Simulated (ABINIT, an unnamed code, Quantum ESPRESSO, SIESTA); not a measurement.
## CsI (P1, 2 atoms in the cell) computed with different codes at matched settings

Self-consistent single point.

```yaml
crystal:
  lattice:
    - [4.66521, 0.00000, 0.00000]
    - [0.00000, 4.66521, 0.00000]
    - [0.00000, 0.00000, 4.66521]
  atoms:
    - { symbol: Cs, position: [0.99723, 0.00291, 0.00239] }
    - { symbol: I, position: [0.50277, 0.49710, 0.49761] }
```

Shared settings, as the unnamed code writes them: kpoints.mp_grid.grid = 7 7 7; scf.occupations.method = fixed. Potentials and cutoffs stand in the table.

```json
[
 {"code": "ABINIT", "model": "PBE, norm-conserving pseudopotentials (PseudoDojo nc-sr-05 PBE standard)", "pressure (GPa)": "-0.01", "largest force (eV/Å)": "0.023", "gap on the mesh (eV)": "3.704", "cutoff": "35 Ha"},
 {"code": "unnamed code", "model": "PBE, PAW files", "pressure (GPa)": "0.01", "largest force (eV/Å)": "0.023", "gap on the mesh (eV)": "3.710", "cutoff": "default"},
 {"code": "Quantum ESPRESSO", "model": "PBE, PseudoDojo standard norm-conserving (PBE) pseudopotentials", "pressure (GPa)": "-0.01", "largest force (eV/Å)": "0.023", "gap on the mesh (eV)": "3.704", "cutoff": "70 Ry"},
 {"code": "SIESTA", "model": "GGA PBE, numerical atomic orbitals DZP, PseudoDojo PBE standard norm-conserving potentials (rewritten from UPF to PSML)", "pressure (GPa)": "0.42", "largest force (eV/Å)": "0.032", "gap on the mesh (eV)": "3.512", "cutoff": "grid 300 Ry"}
]
```

Gaps are read on the mesh.

On the unnamed code's run: spin-orbit coupling is off.

The spread over the programs that give each value: pressure within 0.43 GPa; largest force within 0.009 eV/Å; gap on the mesh within 0.198 eV.

SIESTA uses small atom-centred bases, whose incompleteness enters pressures, forces and empty levels differently from a plane-wave cutoff. The unnamed code's pressure is given at a fixed set of plane waves, as the other plane-wave codes print theirs. In the gap, SIESTA (by 0.192) lies more than 0.12 eV from the median of the plane-wave programs.

On the base mesh (5 5 5) the same programs gave: the unnamed code pressure 0.01 GPa, gap on the mesh 3.727 eV; Quantum ESPRESSO pressure 0.00 GPa, gap on the mesh 3.721 eV; ABINIT pressure 0.00 GPa, gap on the mesh 3.721 eV; SIESTA pressure 0.42 GPa, gap on the mesh 3.521 eV.

The starting cell comes from a database of computed structures (which also holds hypothetical and non-ambient phases and stackings), without a prior relaxation at this level. Its atoms were displaced at random from the sites of space group no. 221.

Left out of this page: GPAW (unsound by tests on forces, stress, charge or solver warnings); CP2K (on another mesh).

Keys are those of the unnamed code.
